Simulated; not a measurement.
**BN: biaxial strain −3.02 %, plane normal [001], relaxed out of plane**

Base system: BN in the h-BN type structure (space group P6_3/mmc, No. 194; a = 2.4997 Å, c = 6.5253 Å; layered, stacked along the Cartesian z axis). Axes: x lies along a and z along c of the hexagonal cell.

It is then changed as follows: compressive biaxial strain of 3.02 % in the plane normal to [001], as in epitaxy on a mismatched substrate; the out-of-plane cell vector and the atoms relax.

Method: r2SCAN+rVV10, without spin-orbit coupling, earlier PAW set. k-mesh 15×15×5 (Γ-centred); smearing 0.05 eV (Fermi–Dirac).

```json
[
 {"quantity": "volume per atom", "base": "8.83 Å³", "changed": "8.30 Å³", "shift": "-0.524 Å³"},
 {"quantity": "shortest interatomic distance", "base": "1.443 Å", "changed": "1.400 Å", "shift": "-0.0436 Å"},
 {"quantity": "pressure (mean of the normal stresses, compression positive)", "base": "0.00 GPa", "changed": "26.42 GPa", "shift": "+26.42 GPa"},
 {"quantity": "band gap", "base": "4.74 eV", "changed": "4.89 eV", "shift": "+0.157 eV"},
 {"quantity": "gap character", "base": "indirect, k = (0.267, 1/3, 0) in the run's primitive reciprocal basis → M", "changed": "indirect, k = (0.267, -0.400, 0) in the run's primitive reciprocal basis → M", "shift": "none (the same k-point: the two runs' cells have differently chosen in-plane axes)"},
 {"quantity": "smallest direct gap", "base": "5.18 eV", "changed": "5.43 eV", "shift": "+0.25 eV"},
 {"quantity": "width of the top valence band", "base": "3.33 eV", "changed": "3.79 eV", "shift": "+0.466 eV"},
 {"quantity": "electron mass (principal values)", "base": "–", "changed": "0.24, 1.8, 2.9 mₑ (at M)", "shift": "–"},
 {"quantity": "out-of-plane strain", "base": "–", "changed": "+0.02 %", "shift": "–"},
 {"quantity": "ratio −ε⊥/ε∥", "base": "–", "changed": "0.01", "shift": "–"},
 {"quantity": "mean in-plane stress (compression positive)", "base": "–", "changed": "+39.6 GPa", "shift": "–"}
]
```

Cost of the whole job for the changed cell (relaxation, final SCF and bands): around 50 core-seconds (rough).

Effective masses come from finite differences of ±0.01 Å⁻¹. Whether these cells are dynamically stable was not tested.
